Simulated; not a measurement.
# TiSi₂ (model structure, started from the AlB2 type, P6/mmm, No. 191, 3 atoms in the cell): bulk modulus by level of theory

No measured value is used here.

```csv
level (code),value (GPa),cell (Å³/atom)
LDA,147,13.44
PBEsol,140,13.75
r²SCAN,108,14.69
```

The crystal itself was run without spin with LDA, PBEsol, r²SCAN; a magnetic state was not tried in these runs. LDA, PBEsol, r²SCAN: the run has no spin polarisation, so it can have missed a magnetic state. LDA, PBEsol, r²SCAN: the bulk modulus is −V dP/dV from two relaxed cells at ±2 % in volume. Each level is taken at its own relaxed cell, and these differ in shape: LDA and PBEsol ended in a flat cell (a = 4.30 and 4.33 Å, c = 2.52 and 2.54 Å), r²SCAN in a taller, narrower one (a = 3.97 Å, c = 3.22 Å). The r²SCAN bulk modulus therefore belongs to a different structure of the same symmetry, and its distance from the other two is not the effect of the functional at one structure. Cutoffs differ between the levels. The program's density-functional and Hartree–Fock values are scalar-relativistic unless marked +SOC, with PAW data made under PBE.

A model structure was made by putting elements into a prototype or built by hand; it is no filed structure, need not be a known phase, and can be a saddle point held by its symmetry.

The program is a quantum-chemistry and plane-wave code.
